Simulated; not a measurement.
Given:

```yaml
crystal:
  lattice:
    - [3.18330, 0.01846, 0.00000]
    - [-1.57566, 2.74759, 0.00000]
    - [0.00000, 0.00000, 5.18388]
  atoms:
    - { symbol: Ga, position: [0.66726, 0.33334, 0.00099] }
    - { symbol: Ga, position: [0.33274, 0.66666, 0.50099] }
    - { symbol: N, position: [0.66858, 0.33330, 0.62421] }
    - { symbol: N, position: [0.33142, 0.66670, 0.12421] }
```

No spin polarisation.

Method: DFT with r2SCAN, PAW potentials and a 500 eV plane-wave cutoff, no spin-orbit coupling, earlier PAW set. Γ-centred 12×12×7 mesh, Fermi–Dirac width 0.05 eV.

Predict the stress, gap character and electron mass.

The stress (xx, yy, zz, yz, xz, xy; compression positive) is (-0.01, 0.02, 0.00, 0.00, 0.00, -1.34) GPa and the gap character is direct at Γ. The electron mass (principal values) is 0.17, 0.19, 0.19 mₑ (at Γ).

The cells carry an imposed strain or load. Effective masses come from finite differences of ±0.01 Å⁻¹. Whether these cells are dynamically stable was not tested. The cell was made from GaN in the wurtzite structure (space group P6_3mc, No. 186) by this change: tensor shear ε_xy = +0.58 %.
